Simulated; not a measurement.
The reference is CsPbBr3 in the cubic perovskite structure (space group Pm-3m, No. 221; a = 5.872 Å). Axes: x, y, z lie along the cube axes.

Computed with PBEsol/PAW, without spin-orbit coupling.

A first run, uniaxial strain ε_xx = −1.33 %, gives secant values C11 ≈ 56 GPa and C12 ≈ 6.6 GPa from its stress. A second run applies biaxial strain −2.29 %, plane normal [001], relaxed out of plane.

### Question
What does linear elasticity predict for −ε⊥/ε∥ in the second run, and what does the run give?

### Answer
Linear elasticity: 2 C12/C11 = 0.24. The run gives 0.26; any difference comes from nonlinear terms at these strains and numerical noise.

Stability against distortions was not tested. Many cubic perovskites are stable only at high temperature; tilts and polar distortions were not tested. This is not the structure that CsPbBr3 has at room temperature and ambient pressure.
